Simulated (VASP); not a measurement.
**MgF2: stress against strain**

MgF2 (rutile, P4_2/mnm, 10.889 Å³/atom and stress up to 0.12 GPa in the relaxed cell, c along z) under a strain ε along c (axis z), the other axes held. PBEsol in VASP (plane waves, PAW), 600 eV, 8×8×10 Γ-centred mesh, Gaussian smearing 0.05 eV; ions are relaxed, or left where forces stay under 0.02 eV/Å, within the symmetry of each cell. Stress is positive for a compressed cell.

Here s stands for strain and y for stress zz.

| strain (%) | stress zz (GPa) |
|---|---|
| -1.50 | 3.05 |
| -1.00 | 1.98 |
| 0.00 | -0.12 |
| 0.50 | -1.08 |
| 1.00 | -2.05 |
| 1.50 | -2.99 |
| 3.00 | ? |

Fit y of the 6 rows that show it with a straight line. Means: s 0.083333, y -0.202. About the means, the sum of products is -13.529 and the sum of squares of s is 6.7083; the slope is their ratio. Least squares gives y = -0.034 - 2.0168·s. Residuals (row less fit): 0.059, -0.003, -0.086, -0.038, 0.001, 0.069; standard error 0.065 (degrees of freedom: 4). The slope gives the elastic constant C33 = 202 ± 3 GPa (± standard error of the fit, which holds the terms cut off).

Q: What does the fit predict for y at s = 3.00, and how far is the calculated value from it?

A: y = -0.034 - 2.0168 × 3.0 = -6.084 GPa. The calculation gives -5.65 GPa, 0.434 GPa above the prediction (5.0 % of the range of y in the table). The row lies outside the fitted rows, so this is an extrapolation. From the scatter of the fitted rows alone, a prediction at this place has a standard error of 0.102 GPa, so the miss is 4.3 times that.

A polynomial of degree 2 through the 11 other runs of the series gives -5.64 there, so most of the miss is curvature that the fit leaves out. Rows are the converged runs of the series near zero and its far end, less any whose ions stayed unrelaxed beside relaxed ones; series whose fitted rows scatter by over a few per cent of the range, as at a crossing or softening among them, aren't shown in this form. Most that stay on the fit to the last digits aren't either.
